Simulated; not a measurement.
The reference is an 18-atom supercell of BaF2 in the fluorite structure (space group Fm-3m, No. 225; a = 6.195 Å) at its relaxed geometry.

Method: r2SCAN, scalar-relativistic without spin-orbit coupling.

For the base:

Pressure: 0.0 GPa
Gap of the supercell: 7.41 eV

The change: a neutral Ba interstitial (started 2.16 Å from the nearest host atom), atoms relaxed at fixed cell, starting from a slightly rattled geometry.

Q: Predict the new pressure.

A: The pressure goes from zero to 5.7 GPa.

Q: Estimate the effect on the gap of the supercell.

A: The gap of the supercell decreases by 7.25 eV (7.41 eV → 0.16 eV).

Q: What does the calculation give for the total moment of the cell after the change?

A: The total moment of the cell is 0.0 μB.

Q: Predict the new final site of the added atom.

A: The final site of the added atom is 8 F at 2.55–2.64 Å.

BaF2 itself is non-magnetic, but a state in which the defect's two extra electrons have parallel spins was not ruled out. In so small a cell the defect repeats every few ångströms: this is an ordered compound, not a dilute defect. Seeded moments were not kept for Ba interstitial (started 2.16 Å from the nearest host atom). The defect cell is spin-polarised and ends with 0.0 μB.
